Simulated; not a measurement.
Starting structure for O on the 1x1 (10-10) surface of wurtzite ZnO (cut with top plane O + Zn), one in a 1x1 cell, started at the site 'hollow O'.

Host crystal: wurtzite ZnO, with a band gap (PBE, scalar-relativistic without spin-orbit coupling).

```yaml
crystal:
  lattice:
    - [3.27949, 0.00000, 0.00000]
    - [0.00000, 5.29379, 0.00000]
    - [0.00000, 0.00000, 28.50000]
  atoms:
    - { symbol: O, position: [0.50000, 0.37743, 0.33452] }
    - { symbol: Zn, position: [0.50000, 0.03125, 0.34633] }
    - { symbol: O, position: [0.00000, 0.87215, 0.36753] }
    - { symbol: Zn, position: [0.00000, 0.49479, 0.36289] }
    - { symbol: O, position: [0.00000, 0.37176, 0.43285] }
    - { symbol: Zn, position: [0.00000, 0.99599, 0.43628] }
    - { symbol: O, position: [0.50000, 0.87015, 0.46746] }
    - { symbol: Zn, position: [0.50000, 0.49048, 0.46515] }
    - { symbol: O, position: [0.50000, 0.37015, 0.53254] }
    - { symbol: Zn, position: [0.50000, 0.99048, 0.53485] }
    - { symbol: O, position: [0.00000, 0.87176, 0.56715] }
    - { symbol: Zn, position: [0.00000, 0.49599, 0.56372] }
    - { symbol: O, position: [0.00000, 0.37215, 0.63247] }
    - { symbol: Zn, position: [0.00000, 0.99479, 0.63711] }
    - { symbol: O, position: [0.50000, 0.87743, 0.66548] }
    - { symbol: Zn, position: [0.50000, 0.53125, 0.65367] }
    - { symbol: O, position: [0.25000, 0.76302, 0.69706] }
```

Level of theory: PBE (plane waves to 420 eV, PAW).

Model: 17-atom slab, 9.4 Å thick at the start under the adsorbate (thin: gaps and levels are the slab's own), 6x4x1 mesh, Fermi-Dirac 0.01 eV, dipole correction, 8 atoms held, the rest relaxed; no symmetry held; spin-polarised, no spin-orbit, no U, no dispersion correction. Held atoms (counted from 1): 1, 2, 3, 4, 5, 6, 7, 8.

**Question.** Which atoms move most when this structure relaxes, how far, and what energy is gained?

**Answer.** the energy falls by 1.65 eV; the adsorbate paired with a surface O atom. The run ends with a moment of 0.1 μB a cell, a value that depends on the mesh. At the end it is bonded to O + Zn. In PBE it is, or lies within 0.03 eV of, the lowest of the starts that converged. Moves over a fifth of the largest (Å, atoms counted from 1):

```csv
atom,Δx,Δy,Δz
O17,0.82,-0.04,0.24
Zn16,0.00,-0.38,0.41
O15,0.00,0.42,0.11
```

Path of the relaxation:

```
step  E − E_final (eV)
----  ----------------
1                1.651
2                0.932
4                0.222
5                0.105
6                0.022
7                0.003
10               0.000
11               0.000
```
